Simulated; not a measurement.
ZrO2 (Pnma, No. 62, 12 atoms in the cell; start mp-963; a measured phase of this formula has another space group)

Level of theory: r²SCAN (PAW).

Numerical settings: plane-wave cutoff 500 eV, 8×12×6 k mesh (along the axes of the cell as run), Fermi–Dirac smearing 0.05 eV, scalar-relativistic PAW data made under PBE.

Cell (relaxed at this level):

ZrO₂ is modelled in the orthorhombic space group Pnma (No. 62), Pearson symbol oP12. Lattice parameters: a = 5.5771 Å, b = 3.3497 Å, c = 6.4968 Å, α = 90.00°, β = 90.00°, γ = 90.00°. Zr on 4c is surrounded by 5 O at 2.145–2.170 Å and 2 O at 2.298 Å and 2 O at 2.575 Å. O1 on 4c sees 1 Zr at 2.163 Å and 2 Zr at 2.298 Å and 2 Zr at 2.575 Å. O2 on 4c has 4 Zr at 2.145–2.170 Å (tetrahedral). (Neighbours: up to the widest gap in distance over summed covalent radii, below 1.35, at either atom; cation-cation and far metal-metal contacts left out.)

For ZrO2 (Pnma, No. 62, 12 atoms in the cell; start mp-963; a measured phase of this formula has another space group), the band gap is 3.45 eV (on the SCF k mesh).

Note: the relaxation could not lower the start's symmetry, so the cell can be a saddle point above a distorted one.

Spin–orbit coupling is not included.

Static lattice: no zero-point or thermal effects.

The result took around 7 core-minutes (rough).

A start named mp-… is a Materials Project structure, which need not be a measured phase.
